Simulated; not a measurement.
(Ru,Mo): Mo3Ru

A 16-atom cell of (Ru,Mo) started in the hexagonal close-packed structure, site fractions Ru 0.250, Mo 0.750, short-range order -0.06 among the nearest mixed sites of the first mixed sublattice (0 is random, a negative value favours unlike neighbours), space group P1 at the end, its cell sheared by up to 5° against the end member's.

Level of theory: PBE (plane waves to 420 eV, PAW). Scalar-relativistic, without spin–orbit coupling; the runs are not spin-polarised. Its k-point mesh 6×6×6, Fermi–Dirac width 0.05 eV.

- volume per atom: 15.37 Å³
- Mo–Mo bonds (within 1.22 times the sum of covalent radii): 2.901 Å on average, from 2.623 to 3.295 (62)
- Mo–Ru bonds (within 1.22 times the sum of covalent radii): 2.882 Å on average, from 2.639 to 3.300 (44)
- Ru–Ru bonds (within 1.22 times the sum of covalent radii): 2.963 Å on average, from 2.792 to 3.557 (6)
- check of the structure type: not passed: over a tenth of the atoms count other neighbours than the ideal type within 1.2 times their shortest bond (scaled by covalent radii), so no mixing enthalpy is given. The cell relaxed to a distorted body-centred cubic arrangement, so the volume and bond lengths above are not those of a hexagonal close-packed alloy, and the bonds take in both the first and the second neighbour shell

```xyz
16
Lattice="-0.0076 -4.4892 -4.4855 -0.0085 4.4457 -4.4405 6.1753 0.0535 4.4695" Properties=species:S:1:pos:R:3 pbc="T T T"
Mo     1.5982    -1.0770    -3.3362
Mo     6.1208     1.1802     1.0736
Mo     6.2179    -3.2547     1.1183
Mo     4.5934    -1.0920     1.0738
Mo     3.0478     1.1534    -3.4257
Mo     3.1135    -3.3624    -3.3311
Mo     1.4628     3.3728    -3.2989
Ru     4.5852    -0.9865    -3.1682
Mo     2.9628    -1.1749    -1.0957
Ru     1.6438     1.1286    -1.1470
Mo     1.4849     1.0624    -5.5798
Ru    -0.0689     3.2460    -5.5884
Ru     4.4931     0.9920    -1.2003
Mo     4.7008    -3.3095    -1.1094
Mo     3.2480     3.3483    -1.0912
Mo     0.0697    -1.1461    -5.5452
```
